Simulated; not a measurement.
Effect of x(S) = 0.75, 6 atoms, R3m on hypothetical Fm-3m MoTe2

Consider MoTe$_{2}$ (space group Fm-3m, No. 225; a = 6.561 Å; a hypothetical phase, not in the database extracts checked).

The other end (x = 1) is MoS₂ in the fluorite structure (space group Fm-3m, No. 225; ferromagnetic; a hypothetical phase, not in the database extracts checked): 16.71 Å³/atom, gap zero; this end may not be an ambient phase.

Now apply this change: S replaces 75.0 % of the Te, ordered in a cell of 6 atoms (starting symmetry R3m) and fully relaxed.

Level of theory: PBEsol (PAW; 420 eV plane waves; no spin-orbit coupling), earlier PAW set. Γ-centred 13×13×13 mesh, Fermi–Dirac width 0.05 eV, for the changed cell.

```tsv
quantity	base	changed	shift
volume per atom	23.54 Å³	18.58 Å³	-4.96 Å³
density	8.26 g/cm³	6.19 g/cm³	-2.065 g/cm³
shortest interatomic distance	2.841 Å	2.379 Å	-0.462 Å
band gap	zero	zero	–
mixing energy (to 0.01 eV only: unlike meshes or grids) (against an end that may be hypothetical)	–	-0.07 eV/atom	–
deviation of the volume from the linear (Vegard-type) interpolation	–	+0.9 %	–
```

Final structure:

```yaml
crystal:
  lattice:
    - [2.03141, 1.17283, 7.79652]
    - [-2.03141, 1.17283, 7.79652]
    - [0.00000, -2.34567, 7.79652]
  atoms:
    - { symbol: Mo, position: [0.97711, 0.97711, 0.97711] }
    - { symbol: Mo, position: [0.50085, 0.50085, 0.50085] }
    - { symbol: Te, position: [0.38099, 0.38099, 0.38099] }
    - { symbol: S, position: [0.87504, 0.87504, 0.87504] }
    - { symbol: S, position: [0.15064, 0.15064, 0.15064] }
    - { symbol: S, position: [0.61537, 0.61537, 0.61537] }
```

Cost of the whole job for the changed cell (relaxation, final SCF and bands): around 6 core-minutes (rough).

The magnetic state is the one reached from the starting moments; the real material's order can differ, and small cells can't hold many antiferromagnetic ones. The changed cell has relaxed away from the fluorite arrangement: one of its two Mo atoms keeps only seven of its eight neighbours. The mixing energy and the deviation of the volume therefore include this change of structure, not mixing on the fluorite lattice alone. These are small ordered cells, not random alloys; other orderings at the same x differ. Spin-orbit coupling, missing from the scalar runs, can matter with Te. Whether these cells are dynamically stable was not tested. Spin-polarised in the final run: MoS2; the other runs are not. MoTe2 has a high density of states at the Fermi level and may be magnetic at this level. A zero or small gap of Mo2TeS3 can be the functional's error rather than a property of the material.
